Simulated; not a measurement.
**What biaxial strain +0.83 %, plane normal [111], relaxed out of plane does to CdSe**

Take CdSe in the zinc blende structure (space group F-43m, No. 216; a = 6.082 Å) as the base. Axes: x, y, z lie along the cube axes.

It is then changed as follows: biaxial strain +0.83 %, plane normal [111], relaxed out of plane (Cartesian); in-plane vectors clamped, the third vector and the atoms free.

The values are results of plane-wave PAW DFT at the PBEsol level (unnamed code 420 eV), no SOC, not measurements. Settings: 9×9×9 k-points, 0.05 eV Fermi–Dirac smearing.

* **Volume per atom**: 28.37 Å³ (base 28.12 Å³)
* **Space group**: R3m (No. 160) (base F-43m (No. 216))
* **Shortest interatomic distance**: 2.637 Å (base 2.633 Å)
* **Energy relative to the base (free energy F)**: +1.0 meV/atom
* **Pressure (mean of the normal stresses, compression positive)**: -0.47 GPa (base 0.00 GPa)
* **Band gap**: 0.42 eV (base 0.48 eV)
* **Gap character**: direct at Γ (base direct at Γ)
* **Electron mass**: 0.046 mₑ out of plane, 0.049 mₑ in plane (at Γ) (base 0.049 mₑ (at Γ))
* **Valence-band top at Γ (three highest levels, from the VBM)**: 0.00, -0.06, -0.06 eV (base 0.00, 0.00, 0.00 eV)
* **Out-of-plane strain**: -0.74 %
* **Ratio −ε⊥/ε∥**: 0.89
* **Mean in-plane stress (compression positive)**: -0.7 GPa

Masses are band curvatures over ±0.01 Å⁻¹ around the edge. No phonon test of stability was made. k-point labels follow each cell's own Brillouin zone.
